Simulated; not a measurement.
Starting geometry of a relaxation of a model of amorphous C₁₂₈, as a machine-learned potential (CHGNet) left it. It is a model cell: composition and starting density were chosen by hand, and all elements were melted together.

```xyz
128
Lattice="10.0655 0.0000 0.0000 0.0000 10.0655 0.0000 0.0000 0.0000 10.0655" Properties=species:S:1:pos:R:3 pbc="T T T"
C      8.9197     6.6137     8.9863
C      0.7817     9.6568     9.5403
C      6.8654     5.6076     2.9935
C      8.3380     3.7220     2.4426
C      4.0565     1.9986     8.7988
C      9.0508     4.5549     7.9036
C      1.5194     1.8606     0.4584
C      1.5182     1.7334     1.9675
C      3.1379     6.0424     6.2658
C      6.4441     4.1933     4.9327
C      4.0936     5.8627     1.5515
C     10.0303     6.5525     4.3005
C      8.4101     5.2671     2.7015
C      9.1733     0.6375     4.9199
C      3.5531     8.9746     5.4074
C      6.1635     4.5006     2.2460
C      4.0255     3.9248     5.4530
C      9.7183     9.3822     1.6734
C      1.9996     3.1304     0.0214
C      3.0583     7.2765     3.3964
C      4.5704     2.1559     1.1214
C      5.9138     9.3914     5.8231
C      5.3301     4.5543     7.5777
C      7.1282     9.5607     2.9583
C      6.4962     3.9487     8.0459
C      4.0312     2.7065     7.7904
C      1.0339     6.4471     2.2599
C      6.7690     0.2449     6.4962
C      4.4329     1.1685     5.3300
C      7.5011     9.8108     7.5926
C      4.8604     0.2185     2.5295
C      3.7479     5.4447     4.9993
C      1.0733     5.8640     7.7630
C      5.3483     3.3451     5.0942
C      1.6149     5.1955     8.8513
C      0.5515     8.7548     7.1210
C      1.0959     0.9526     9.4409
C      3.1420     8.9474     7.7932
C      2.7247     9.3134     6.5643
C      9.7086     3.4369     7.2067
C      0.7411     0.8913     6.8843
C      3.0559     3.9497     0.5969
C      4.2811     3.7568     6.9654
C      4.6202     9.8842     5.5714
C      7.9197     1.0565     4.5056
C      5.1734     7.5500     4.3571
C      8.1661     8.6043     9.8778
C      8.1126     8.6887     3.5504
C      6.2251     5.4199     4.3096
C      0.3628     7.5085     3.1697
C      4.2809     3.4972     1.1110
C      8.4662     6.2172     1.3950
C      9.6763     1.2518     6.1747
C      2.3111     1.0411     2.8059
C      1.2537     9.9993     4.7896
C      0.1845     8.8710     8.4274
C      0.6638     2.8526     2.5434
C      9.3097     2.7068     2.3210
C      8.9031     8.1440     8.6749
C      5.0952     6.0892     4.6363
C      1.4405     3.7659     8.9677
C      6.2265     6.5639     8.5821
C      8.1156     8.5702     7.4283
C      9.1365     5.5476     4.0266
C      1.6290     5.8600     6.3570
C      2.0974     0.8775     4.2713
C      4.6375     8.1595     9.0575
C      0.7036     6.1716     0.8254
C     10.0248     9.8101     4.2243
C      0.5311     6.7781     5.5998
C      3.4328     0.0796     2.4055
C      7.2857     7.0002     1.2719
C      5.7824     9.2219     2.6974
C      5.3535     1.4912     2.1317
C      0.7587     2.9489     8.0671
C      4.1559     6.9860     2.3356
C      3.8281     9.3723     9.0227
C      2.7420     5.8617     3.8630
C      7.0358     7.9548     0.1913
C      1.2181     4.5724     5.6946
C      6.5560     2.7129     8.5209
C      1.7961     5.7951     0.0930
C      6.9968     3.3232     2.2912
C      0.7209     9.1041     0.8619
C      4.1056     1.3922    10.0545
C      0.9567     1.5607     8.1381
C      9.7658     5.7296     8.0656
C      9.9578     7.7885     6.2528
C      6.5961     1.9750     2.4599
C      7.5962     0.4509     8.8870
C      7.6921     8.1580     4.9323
C      1.3899     9.7693     6.3003
C      6.9227     1.4823     5.6219
C      8.7012     1.3887     2.0778
C      7.0232     1.6610     8.9151
C      1.6982     5.3293     3.1492
C      9.9708     4.2115     5.9168
C      1.7760     3.7441     4.6830
C      6.2890     8.2321     5.1614
C      4.9463     4.6220     1.7086
C      7.7831     2.6095     6.0137
C      8.2226     9.9879    10.0339
C      9.5626     8.8057     3.0773
C      8.9438     2.3142     6.6701
C      3.1237     9.4434     1.2752
C      7.5706     0.9915     3.0325
C      5.5532     2.0037     5.3090
C      2.9779     3.0459     4.9408
C      1.9290     8.6590     1.4689
C      1.2725     3.9147     3.3342
C      6.5551     6.8820     2.4074
C      1.7968     7.7558     2.6118
C      5.2519     5.9067     7.7149
C      8.8241     0.3698     1.1495
C      7.5116     6.0123     8.6681
C      7.7131     3.8001     5.3044
C      9.4083     6.2990     0.3974
C      3.1559     1.6819     4.9245
C      7.6909     4.7498     8.1680
C      3.7722     8.0710     4.4606
C      3.8755     7.7065     7.9607
C      3.6569     0.0494     0.0581
C      4.0158     6.5265     7.2962
C      5.4431     7.7044     2.8108
C      8.9193     4.5671     5.0803
C      8.5161     8.0989     6.1482
C      2.9824     5.3356     0.7020
C      5.9090     7.7060     9.3233
```

Level of theory: PBE-D3(BJ), scalar-relativistic without spin-orbit coupling (plane waves to 420 eV, PAW). Sampling: one k-point at (1/4, 1/4, 1/4); Fermi-Dirac width 0.05 eV; no spin polarisation. One k-point is coarse where levels lie close to the Fermi energy, as here: forces can move by some tenths of an eV/Å on a denser mesh. The cell may change its volume and shape.

Bonds are counted up to C-C 1.80 Å.

Problem. What does the relaxation do?

Solution. The energy falls by 62 meV/atom in 38 steps, and the largest force component goes from 3.20 to 0.023 eV/Å. The run converged. The volume changes by +3.7 %, to 1058.0 Å³ (the energy change holds a step of up to some meV/atom where a fresh plane-wave basis is taken at the new cell). Stress components of up to 0.0 GPa stay. Mean coordination at one set of cut-offs (metal atoms count anions alone where O, N, F or Cl are present): C 3.11 to 3.12. A later run seeded with moments kept them and lay lower, so this end isn't the lowest state found.

Problem. Which 12 atoms move most, and how (Å, apart from the cell's own change and a common shift)?

Solution. 
```json
[
 {"atom": "C69", "dx": "-0.19", "dy": "0.80", "dz": "-0.22"},
 {"atom": "C103", "dx": "-0.31", "dy": "-0.57", "dz": "-0.38"},
 {"atom": "C9", "dx": "0.19", "dy": "-0.58", "dz": "0.38"},
 {"atom": "C65", "dx": "0.23", "dy": "-0.57", "dz": "0.29"},
 {"atom": "C18", "dx": "-0.32", "dy": "-0.46", "dz": "-0.34"},
 {"atom": "C94", "dx": "0.31", "dy": "-0.28", "dz": "0.46"},
 {"atom": "C70", "dx": "-0.23", "dy": "0.40", "dz": "-0.18"},
 {"atom": "C55", "dx": "-0.18", "dy": "0.39", "dz": "-0.14"},
 {"atom": "C43", "dx": "-0.17", "dy": "0.39", "dz": "0.08"},
 {"atom": "C26", "dx": "-0.21", "dy": "0.32", "dz": "0.15"},
 {"atom": "C67", "dx": "0.25", "dy": "0.20", "dz": "-0.23"},
 {"atom": "C47", "dx": "0.28", "dy": "0.11", "dz": "0.18"}
]
```
